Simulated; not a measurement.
BeSe: biaxial strain −2.08 %, plane normal [111], relaxed out of plane

The reference is BeSe in the zinc blende structure (space group F-43m, No. 216; a = 5.178 Å). Axes: x, y, z lie along the cube axes.

It is then changed as follows: biaxial strain −2.08 %, plane normal [111], relaxed out of plane (Cartesian); in-plane vectors clamped, the third vector and the atoms free.

Method: PBE/PAW, no spin-orbit coupling. k-mesh 11×11×11 (Γ-centred); smearing 0.05 eV (Fermi–Dirac).

```csv
quantity,base,changed,shift
energy relative to the base (free energy F),0 meV/atom,+9.0 meV/atom,+9.0 meV/atom
"pressure (mean of the normal stresses, compression positive)",0.01 GPa,2.76 GPa,+2.75 GPa
band gap,2.67 eV,2.51 eV,-0.168 eV
gap character,–,"indirect, Γ → F",–
smallest direct gap,4.22 eV,4.22 eV,-0.005 eV
"valence-band top at Γ (three highest levels, from the VBM)","0.00, 0.00, 0.00 eV","0.00, 0.00, -0.24 eV",–
out-of-plane strain,–,+0.81 %,–
ratio −ε⊥/ε∥,–,0.39,–
```

Whether these cells are dynamically stable was not tested. Labels are those of the standard path for the cell's own space group.
